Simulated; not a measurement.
AlAs under load (space group I-4m2), r2SCAN with spin-orbit coupling, rigid bands. Condition of this run: uniaxial stress zz = 1 GPa (compression positive) (the target of the relaxation). Band gap 1.62 eV, N_c = 6.43e18 cm⁻³ and N_v = 1.06e19 cm⁻³ at 300 K, conductivity masses along z (a = (0.00, 2.85, 2.80) Å; b = (2.85, 0.00, 2.80) Å; c = (2.85, 2.85, 0.00) Å) of 0.735 mₑ (electrons) and 0.492 mₑ (holes). Take k_BT = 0.02585 eV.

Q: What built-in voltage has an abrupt junction with N_A = 1e17 and N_D = 1e17 cm⁻³, all dopants ionised?

A: V_bi = E_g/e − (k_BT/e) ln(N_c N_v/(N_A N_D)) = 1.62 − 0.02585 × 8.83 = 1.39 V, for the computed gap.

Q: A film of it is 3 nm thick, with its normal along the direction named. Estimate the confinement energies in an infinite well.

A: ħ²π²/(2m t²) = 0.376 eV·nm²/(m/mₑ × t²) gives 56.8 meV for electrons and 84.9 meV for holes, so the gap would widen to about 1.76 eV. Finite barriers and nonparabolic bands lower this, and with several valleys or bands the heaviest mass along the normal sets the lowest level, not this average.

Q: Find the intrinsic carrier density and the intrinsic Fermi level.

A: n_i = √(N_c N_v) exp(−E_g/2k_BT) = 8.26e18 × exp(−31.33) = 2.0e5 cm⁻³. The level lies (k_BT/2) ln(N_v/N_c) = 6 meV from mid-gap (positive towards the conduction band). Each 0.1 eV added to the gap lowers n_i by a factor of 6.9.

Rigid bands with the computed gap; masses take one relaxation time for all states.
